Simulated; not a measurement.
Take MgO in the rock salt structure (space group Fm-3m, No. 225; a = 4.2544 Å) as the base. Axes: x, y, z lie along the cube axes.

All numbers come from PBE (PAW; 420 eV plane waves; no spin-orbit coupling), earlier PAW set.

For the base:

The valence-band top at Γ is 0.00, 0.00, 0.00 eV and the band gap comes out as 4.46 eV.

Perturbation: a pure shear with ε_xz = ε_zx = 0.0138, atoms relaxed at fixed cell.

What happens to the valence-band top at Γ, stress and band gap?

The valence-band top at Γ (three highest levels, from the VBM) goes from 0.00, 0.00, 0.00 eV to 0.00, -0.11, -0.20 eV; the stress (xx, yy, zz, yz, xz, xy; compression positive) amounts to (0.09, -0.07, 0.09, 0.00, -3.90, 0.00) GPa; the band gap falls by 0.11 eV, from 4.46 eV to 4.35 eV.

The cells carry an imposed strain or load. Whether these cells are dynamically stable was not tested.
